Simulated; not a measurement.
Input:

```xyz
2
Lattice="0.0539 2.4310 2.4310 2.4310 0.0539 2.4310 2.4310 2.4310 0.0539" Properties=species:S:1:pos:R:3 pbc="T T T"
B      0.0041     0.0041     0.0041
As     1.2249     1.2249     1.2249
```

Computed with r2SCAN with spin-orbit coupling, rigid bands (plane waves, PAW). Condition of this run: uniaxial stress along [111] of -9.6 GPa (compression positive) (the target of the relaxation). How the cell was made: cell and atoms relaxed with PBEsol, then loaded as said.

Q: Predict the hole conductivity mass (n e² τ/σ) at 300 K, with σ the diagonal element σ_xx. How does the mass along [111] compare with that across it?

A: 0.31 mₑ from σ_xx (σ_yy and σ_zz are equal to it). The tensor also has off-diagonal elements: holes are heavier along [111] than across it.

Q: What conductivity effective mass do dilute electrons have at 300 K, again from σ_xx, and how does it depend on direction?

A: 0.32 mₑ from σ_xx. Electrons are lighter along [111] than across it.

Q: And the band gap?

A: 1.19 eV at this level; semilocal functionals usually fall short of the measured gap.

Rigid bands, one relaxation time for all states, no polarons. Geometry: cell and atoms relaxed with PBEsol.
